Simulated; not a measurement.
Consider this model of liquid or glassy (it is in mid-quench) Si₄₅N₆₀. The frame is taken from the quench, at a set temperature of 2392 K (mean kinetic temperature of the ramp that ends there 2886 K), run with the CHGNet potential and a short-range wall. N atoms were pushed apart under 1.9 Å during the dynamics, to hinder bonds among them. The volume is set by the preparation, not predicted. It is a model cell: composition and starting density were chosen by hand, and all elements were melted together. Levels lie close to the Fermi energy in this frame, and no moments were tried. The stretch lasted under a few ps.

```
CELL_PARAMETERS angstrom
     10.59613     0.00000     0.00000
      0.00000    10.59613     0.00000
      0.00000     0.00000    10.59613
ATOMIC_POSITIONS crystal
  Si 0.48064 0.93224 0.60262
  Si 0.14122 0.97446 0.93798
  Si 0.70635 0.30312 0.41197
  Si 0.19276 0.42067 0.95395
  Si 0.39051 0.15777 0.92871
  Si 0.33116 0.68398 0.88564
  Si 0.53990 0.84681 0.27504
  Si 0.92437 0.62533 0.64519
  Si 0.86804 0.88579 0.02687
  Si 0.83264 0.39188 0.67381
  Si 0.69419 0.24647 0.93430
  Si 0.35609 0.12189 0.69356
  Si 0.37145 0.01743 0.14457
  Si 0.24745 0.39446 0.37323
  Si 0.58572 0.60825 0.72447
  Si 0.94572 0.87312 0.74724
  Si 0.68467 0.87038 0.80751
  Si 0.51041 0.61394 0.13790
  Si 0.13272 0.17603 0.84384
  Si 0.03364 0.64014 0.94315
  Si 0.89582 0.36306 0.94172
  Si 0.83005 0.55136 0.28521
  Si 0.15926 0.75156 0.45018
  Si 0.72751 0.55849 0.96050
  Si 0.62399 0.50799 0.51602
  Si 0.43176 0.23018 0.50674
  Si 0.95472 0.87505 0.45498
  Si 0.21866 0.34353 0.65353
  Si 0.04374 0.11714 0.15450
  Si 0.44305 0.71663 0.42985
  Si 0.01231 0.75551 0.20146
  Si 0.16051 0.15000 0.33505
  Si 0.74090 0.95189 0.53567
  Si 0.65588 0.41737 0.14604
  Si 0.90454 0.14468 0.45219
  Si 0.09528 0.03521 0.60015
  Si 0.46732 0.42453 0.91765
  Si 0.61176 0.98607 0.06091
  Si 0.05573 0.39541 0.14430
  Si 0.78389 0.85668 0.27254
  Si 0.79189 0.20558 0.16906
  Si 0.22539 0.64279 0.13263
  Si 0.43292 0.90661 0.92177
  Si 0.99395 0.46964 0.49472
  Si 0.36058 0.37239 0.20459
  N  0.43661 0.86773 0.45019
  N  0.75117 0.92291 0.12914
  N  0.46971 0.89659 0.13777
  N  0.00626 0.00844 0.03832
  N  0.99364 0.79068 0.05072
  N  0.13040 0.52942 0.06056
  N  0.49651 0.44681 0.23449
  N  0.18407 0.61913 0.89173
  N  0.23634 0.02273 0.23455
  N  0.04807 0.32414 0.98767
  N  0.76142 0.11537 0.50939
  N  0.56407 0.32107 0.46087
  N  0.67381 0.87872 0.38721
  N  0.85847 0.86204 0.58447
  N  0.38233 0.28329 0.66216
  N  0.00066 0.64803 0.48374
  N  0.27449 0.86845 0.97128
  N  0.57670 0.50845 0.00457
  N  0.75962 0.53699 0.14662
  N  0.67961 0.67077 0.84006
  N  0.24337 0.46633 0.22986
  N  0.94839 0.87775 0.28501
  N  0.10603 0.88158 0.53909
  N  0.36005 0.82117 0.67723
  N  0.33144 0.33260 0.97260
  N  0.72836 0.47458 0.41033
  N  0.46615 0.10108 0.05988
  N  0.13109 0.24118 0.19318
  N  0.42591 0.81172 0.78131
  N  0.24780 0.10036 0.91435
  N  0.89864 0.13303 0.24936
  N  0.85169 0.70341 0.23749
  N  0.07197 0.13626 0.46421
  N  0.96848 0.48182 0.68645
  N  0.82416 0.88674 0.85139
  N  0.19173 0.15180 0.65414
  N  0.56623 0.30515 0.87151
  N  0.56407 0.64495 0.55733
  N  0.65853 0.46192 0.66665
  N  0.14055 0.41614 0.47703
  N  0.65331 0.93295 0.66832
  N  0.45045 0.07650 0.53844
  N  0.68701 0.27072 0.25783
  N  0.15736 0.72448 0.25281
  N  0.73993 0.10183 0.00270
  N  0.07211 0.98149 0.78352
  N  0.14376 0.33025 0.78582
  N  0.95771 0.45584 0.25132
  N  0.99998 0.70837 0.77456
  N  0.32800 0.25697 0.37303
  N  0.87824 0.53637 0.98156
  N  0.86015 0.32609 0.51202
  N  0.58402 0.89291 0.94083
  N  0.52487 0.66199 0.29694
  N  0.36623 0.66481 0.03567
  N  0.81708 0.28896 0.81280
  N  0.78270 0.32411 0.05756
  N  0.44527 0.05282 0.81478
  N  0.28687 0.66997 0.46339
  N  0.42358 0.55207 0.80135
```

These are PBE, scalar-relativistic without spin-orbit coupling (plane waves to 420 eV, PAW) values and carry that method's errors. Sampling: the zone centre alone; Fermi-Dirac width 0.1 eV; no spin polarisation. One k-point is coarse where levels lie close to the Fermi energy, as here: forces can move by some tenths of an eV/Å on a denser mesh.

Q: What static pressure (without the ions' kinetic part) does the frame have on this sampling and cutoff?

A: 32.5 kbar

Q: Give the forces on the atoms.

A: 
```json
[
 {"atom": "Si1", "Fx": "-0.36", "Fy": "-0.88", "Fz": "-2.71"},
 {"atom": "Si2", "Fx": "1.60", "Fy": "-2.82", "Fz": "0.68"},
 {"atom": "Si3", "Fx": "1.48", "Fy": "0.81", "Fz": "0.89"},
 {"atom": "Si4", "Fx": "-1.78", "Fy": "0.12", "Fz": "-5.14"},
 {"atom": "Si5", "Fx": "3.69", "Fy": "3.62", "Fz": "0.83"},
 {"atom": "Si6", "Fx": "0.30", "Fy": "-1.54", "Fz": "-4.24"},
 {"atom": "Si7", "Fx": "-0.96", "Fy": "-0.92", "Fz": "4.82"},
 {"atom": "Si8", "Fx": "1.90", "Fy": "4.95", "Fz": "1.51"},
 {"atom": "Si9", "Fx": "1.35", "Fy": "3.55", "Fz": "-3.73"},
 {"atom": "Si10", "Fx": "-3.90", "Fy": "-2.16", "Fz": "0.84"},
 {"atom": "Si11", "Fx": "1.66", "Fy": "-2.12", "Fz": "-2.25"},
 {"atom": "Si12", "Fx": "0.82", "Fy": "-0.34", "Fz": "-2.25"},
 {"atom": "Si13", "Fx": "-5.64", "Fy": "-0.72", "Fz": "3.03"},
 {"atom": "Si14", "Fx": "-1.30", "Fy": "2.71", "Fz": "1.67"},
 {"atom": "Si15", "Fx": "-2.11", "Fy": "-2.63", "Fz": "-0.04"},
 {"atom": "Si16", "Fx": "1.02", "Fy": "-2.28", "Fz": "0.14"},
 {"atom": "Si17", "Fx": "-5.19", "Fy": "-3.28", "Fz": "1.58"},
 {"atom": "Si18", "Fx": "-1.61", "Fy": "-2.22", "Fz": "0.47"},
 {"atom": "Si19", "Fx": "-2.39", "Fy": "3.01", "Fz": "-3.96"},
 {"atom": "Si20", "Fx": "-2.63", "Fy": "0.72", "Fz": "-1.73"},
 {"atom": "Si21", "Fx": "0.43", "Fy": "2.03", "Fz": "-0.84"},
 {"atom": "Si22", "Fx": "0.22", "Fy": "-1.29", "Fz": "0.60"},
 {"atom": "Si23", "Fx": "0.43", "Fy": "-2.37", "Fz": "0.14"},
 {"atom": "Si24", "Fx": "-1.69", "Fy": "4.40", "Fz": "0.10"},
 {"atom": "Si25", "Fx": "-1.12", "Fy": "-2.81", "Fz": "0.53"},
 {"atom": "Si26", "Fx": "3.93", "Fy": "2.43", "Fz": "-0.31"},
 {"atom": "Si27", "Fx": "2.43", "Fy": "0.61", "Fz": "-0.44"},
 {"atom": "Si28", "Fx": "2.12", "Fy": "-2.45", "Fz": "-2.57"},
 {"atom": "Si29", "Fx": "-3.43", "Fy": "-3.27", "Fz": "-1.31"},
 {"atom": "Si30", "Fx": "-2.29", "Fy": "-4.75", "Fz": "4.38"},
 {"atom": "Si31", "Fx": "-2.33", "Fy": "-0.57", "Fz": "2.00"},
 {"atom": "Si32", "Fx": "5.46", "Fy": "-0.37", "Fz": "-1.66"},
 {"atom": "Si33", "Fx": "-2.93", "Fy": "2.54", "Fz": "-1.34"},
 {"atom": "Si34", "Fx": "-1.60", "Fy": "-1.97", "Fz": "2.79"},
 {"atom": "Si35", "Fx": "0.93", "Fy": "1.39", "Fz": "-0.83"},
 {"atom": "Si36", "Fx": "0.05", "Fy": "-0.22", "Fz": "0.25"},
 {"atom": "Si37", "Fx": "-0.26", "Fy": "0.30", "Fz": "-4.04"},
 {"atom": "Si38", "Fx": "2.52", "Fy": "3.73", "Fz": "-0.20"},
 {"atom": "Si39", "Fx": "-0.02", "Fy": "0.42", "Fz": "2.68"},
 {"atom": "Si40", "Fx": "1.99", "Fy": "-2.29", "Fz": "-0.61"},
 {"atom": "Si41", "Fx": "-1.21", "Fy": "-2.14", "Fz": "-3.59"},
 {"atom": "Si42", "Fx": "2.02", "Fy": "-1.17", "Fz": "0.67"},
 {"atom": "Si43", "Fx": "-4.06", "Fy": "0.77", "Fz": "-3.58"},
 {"atom": "Si44", "Fx": "-1.54", "Fy": "-0.20", "Fz": "-1.04"},
 {"atom": "Si45", "Fx": "5.20", "Fy": "-2.71", "Fz": "-3.41"},
 {"atom": "N46", "Fx": "2.09", "Fy": "1.55", "Fz": "-2.29"},
 {"atom": "N47", "Fx": "-1.19", "Fy": "-2.19", "Fz": "1.75"},
 {"atom": "N48", "Fx": "3.19", "Fy": "-1.81", "Fz": "3.41"},
 {"atom": "N49", "Fx": "1.39", "Fy": "1.90", "Fz": "-0.36"},
 {"atom": "N50", "Fx": "1.08", "Fy": "-4.24", "Fz": "-3.83"},
 {"atom": "N51", "Fx": "-2.71", "Fy": "-1.37", "Fz": "2.20"},
 {"atom": "N52", "Fx": "1.45", "Fy": "0.34", "Fz": "-3.46"},
 {"atom": "N53", "Fx": "1.52", "Fy": "0.21", "Fz": "-2.71"},
 {"atom": "N54", "Fx": "-0.76", "Fy": "1.60", "Fz": "1.10"},
 {"atom": "N55", "Fx": "-0.68", "Fy": "0.23", "Fz": "1.31"},
 {"atom": "N56", "Fx": "-0.42", "Fy": "-1.62", "Fz": "-0.73"},
 {"atom": "N57", "Fx": "-4.19", "Fy": "0.36", "Fz": "3.02"},
 {"atom": "N58", "Fx": "1.42", "Fy": "0.71", "Fz": "-1.19"},
 {"atom": "N59", "Fx": "2.61", "Fy": "-1.69", "Fz": "1.20"},
 {"atom": "N60", "Fx": "-1.06", "Fy": "1.64", "Fz": "-1.74"},
 {"atom": "N61", "Fx": "-0.11", "Fy": "-0.48", "Fz": "1.47"},
 {"atom": "N62", "Fx": "-0.68", "Fy": "1.70", "Fz": "-0.44"},
 {"atom": "N63", "Fx": "0.31", "Fy": "-0.79", "Fz": "2.59"},
 {"atom": "N64", "Fx": "-6.16", "Fy": "0.28", "Fz": "-1.22"},
 {"atom": "N65", "Fx": "0.52", "Fy": "0.86", "Fz": "-0.25"},
 {"atom": "N66", "Fx": "-1.20", "Fy": "1.28", "Fz": "2.03"},
 {"atom": "N67", "Fx": "1.09", "Fy": "4.04", "Fz": "5.52"},
 {"atom": "N68", "Fx": "-0.37", "Fy": "-0.76", "Fz": "-2.29"},
 {"atom": "N69", "Fx": "1.54", "Fy": "2.72", "Fz": "-0.82"},
 {"atom": "N70", "Fx": "1.41", "Fy": "1.34", "Fz": "1.12"},
 {"atom": "N71", "Fx": "3.12", "Fy": "2.90", "Fz": "-4.41"},
 {"atom": "N72", "Fx": "1.24", "Fy": "2.37", "Fz": "-1.24"},
 {"atom": "N73", "Fx": "0.18", "Fy": "1.81", "Fz": "1.44"},
 {"atom": "N74", "Fx": "-1.16", "Fy": "-3.08", "Fz": "2.48"},
 {"atom": "N75", "Fx": "-4.16", "Fy": "0.23", "Fz": "1.85"},
 {"atom": "N76", "Fx": "3.67", "Fy": "-0.66", "Fz": "1.61"},
 {"atom": "N77", "Fx": "0.09", "Fy": "-0.04", "Fz": "1.79"},
 {"atom": "N78", "Fx": "-1.45", "Fy": "-0.30", "Fz": "-1.35"},
 {"atom": "N79", "Fx": "-0.71", "Fy": "-2.46", "Fz": "-2.54"},
 {"atom": "N80", "Fx": "5.23", "Fy": "1.38", "Fz": "3.94"},
 {"atom": "N81", "Fx": "1.11", "Fy": "-0.86", "Fz": "1.88"},
 {"atom": "N82", "Fx": "-2.68", "Fy": "-0.72", "Fz": "1.25"},
 {"atom": "N83", "Fx": "-2.51", "Fy": "2.24", "Fz": "-0.34"},
 {"atom": "N84", "Fx": "3.46", "Fy": "0.07", "Fz": "1.07"},
 {"atom": "N85", "Fx": "0.40", "Fy": "-1.53", "Fz": "4.22"},
 {"atom": "N86", "Fx": "-4.89", "Fy": "-0.22", "Fz": "-1.40"},
 {"atom": "N87", "Fx": "-1.52", "Fy": "1.39", "Fz": "3.08"},
 {"atom": "N88", "Fx": "-1.10", "Fy": "1.00", "Fz": "-0.62"},
 {"atom": "N89", "Fx": "-0.05", "Fy": "-0.05", "Fz": "-0.18"},
 {"atom": "N90", "Fx": "-3.02", "Fy": "0.79", "Fz": "1.79"},
 {"atom": "N91", "Fx": "-1.04", "Fy": "-0.66", "Fz": "-0.85"},
 {"atom": "N92", "Fx": "0.03", "Fy": "2.07", "Fz": "3.54"},
 {"atom": "N93", "Fx": "0.20", "Fy": "-0.25", "Fz": "2.17"},
 {"atom": "N94", "Fx": "-2.03", "Fy": "2.08", "Fz": "-1.20"},
 {"atom": "N95", "Fx": "-1.21", "Fy": "-0.10", "Fz": "-0.49"},
 {"atom": "N96", "Fx": "6.27", "Fy": "-1.43", "Fz": "-4.08"},
 {"atom": "N97", "Fx": "2.45", "Fy": "-0.92", "Fz": "0.08"},
 {"atom": "N98", "Fx": "2.64", "Fy": "-1.56", "Fz": "-2.32"},
 {"atom": "N99", "Fx": "-0.27", "Fy": "4.14", "Fz": "-2.10"},
 {"atom": "N100", "Fx": "2.35", "Fy": "-2.61", "Fz": "7.74"},
 {"atom": "N101", "Fx": "1.49", "Fy": "1.85", "Fz": "0.80"},
 {"atom": "N102", "Fx": "-0.23", "Fy": "0.44", "Fz": "-1.80"},
 {"atom": "N103", "Fx": "-0.80", "Fy": "0.72", "Fz": "-0.92"},
 {"atom": "N104", "Fx": "2.55", "Fy": "-1.37", "Fz": "-0.32"},
 {"atom": "N105", "Fx": "1.10", "Fy": "-0.10", "Fz": "1.29"}
]
```
(forces in eV/Å)
